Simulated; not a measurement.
# H on the 1x1 (10-10) surface of wurtzite GaN (cut with top plane Ga + N), one in a 2x1 cell, started at the site 'top N'

Level of theory: r2SCAN, at the PBE geometry and the start's symmetry (plane waves to 500 eV, PAW).

Set-up: 33 atoms, 9.3 Å thick at the start under the adsorbate (thin: gaps and levels are the slab's own); mesh 3x4x1; 0.01 eV smearing; dipole correction on; single point; on the structure that PBE left under its start's symmetry; spin-polarised, ending with about 1.0 μB a cell; orders that need a larger cell were not tried, no spin-orbit, no U, no dispersion correction. The program's check for a lower electronic state was not made. At the end it is bonded to N. In PBE it is, or lies within 0.03 eV of, the lowest of the starts that converged; the order may differ at this level.

```
Property                                                                                                                 Result
--------------------------------------------------------------------------------------  ---------------------------------------
adsorption energy against ½ H2(g) at the same level                                                              -15.7 kcal/mol
change of the step from the bottom to the top vacuum level, against the clean slab                                     -0.12 eV
height of the binding atom over the mean of the host atoms within 0.3 Å of the top one                                  91.0 pm
magnetic moment of the cell                                                                                             1.00 μB
nearest host atoms of the binding atom                                                  N at 1.03 Å, Ga at 2.47 Å, Ga at 2.47 Å
cost                                                                                                     roughly 8 core-minutes
```

A negative adsorption energy means that the adsorbate is more stable on the surface than in its reference.
